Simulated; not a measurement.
A thermal frame of MoSi2 (C11b type), cell Si36Mo18, with the crystal as the starting point [in the run: it stayed crystalline; mean temperature 1137 K (target 1150 K); density 6.00 g/cm³, volume +4 % from the start crystal's], from MD with PBE at 1150 K. The numbers are results of PBE (plane waves, PAW), not measurements.

```yaml
plane_wave_cutoff: 420 eV
k-points: 2x2x2 mesh shifted by half a step
Fermi-Dirac width: 0.099 eV
spin: not polarised; no spin-orbit coupling
```

A check of the k-sampling: on the last frame of the same run a denser mesh moved the PBE forces by 0.040 eV/Å rms, the static pressure by 0.09 GPa and the free energy by 2 meV/atom.

```
CELL_PARAMETERS angstrom
      9.75116     0.00000     0.00000
      0.00000     9.76708     0.00000
      0.00000     0.00000     7.95473
ATOMIC_POSITIONS crystal
  Si 0.17537 0.14294 0.14188
  Si 0.00009 0.98083 0.30725
  Si 0.00649 0.99862 0.63998
  Si 0.17375 0.14252 0.82243
  Mo 0.99978 0.98995 0.98069
  Mo 0.16679 0.15122 0.46469
  Si 0.17422 0.47173 0.14080
  Si 0.99699 0.32703 0.31798
  Si 0.98939 0.30780 0.65344
  Si 0.15277 0.48308 0.80901
  Mo 0.01850 0.30675 0.98263
  Mo 0.17748 0.48480 0.49604
  Si 0.16803 0.82612 0.14793
  Si 0.00066 0.64117 0.31784
  Si 0.99651 0.64707 0.63861
  Si 0.16809 0.82141 0.82459
  Mo 0.00242 0.64713 0.97321
  Mo 0.15779 0.82599 0.48855
  Si 0.49357 0.13090 0.13702
  Si 0.34746 0.99143 0.31612
  Si 0.32761 0.96826 0.64691
  Si 0.52291 0.11232 0.79814
  Mo 0.34207 0.97199 0.98333
  Mo 0.50130 0.12891 0.46589
  Si 0.47811 0.46995 0.14259
  Si 0.33060 0.31393 0.33789
  Si 0.33355 0.30683 0.65010
  Si 0.50710 0.47101 0.82149
  Mo 0.34217 0.28722 0.97245
  Mo 0.49226 0.47477 0.46720
  Si 0.49452 0.80556 0.16009
  Si 0.33430 0.63527 0.32792
  Si 0.34468 0.64504 0.65541
  Si 0.49188 0.81373 0.81711
  Mo 0.32654 0.64054 0.97991
  Mo 0.49783 0.79619 0.48512
  Si 0.83484 0.14960 0.10763
  Si 0.68058 0.00274 0.29266
  Si 0.67682 0.97707 0.63954
  Si 0.82437 0.13177 0.80878
  Mo 0.66785 0.95213 0.99651
  Mo 0.83797 0.15001 0.48273
  Si 0.83092 0.46514 0.12173
  Si 0.66268 0.31767 0.30095
  Si 0.67944 0.29724 0.64777
  Si 0.84150 0.47029 0.78936
  Mo 0.67751 0.29774 0.97479
  Mo 0.82043 0.46602 0.48099
  Si 0.82314 0.76849 0.13395
  Si 0.65784 0.61575 0.31265
  Si 0.65003 0.62659 0.65608
  Si 0.85085 0.79756 0.81593
  Mo 0.67260 0.61759 0.98174
  Mo 0.82204 0.79886 0.45383
```

### Question
Give the forces on atoms 17, 18, 29, 30, 46, 47 (eV/Å), the static pressure (no kinetic part).

### Answer

| atom | Fx Fy Fz |
|---|---|
| Mo17 | 0.373 -1.480 0.564 |
| Mo18 | 0.635 -1.564 -1.037 |
| Mo29 | 0.443 2.749 0.254 |
| Mo30 | 1.264 -1.510 2.018 |
| Si46 | -0.757 0.746 2.341 |
| Mo47 | -2.049 0.441 -1.138 |
static pressure (no kinetic part): -1.45 GPa
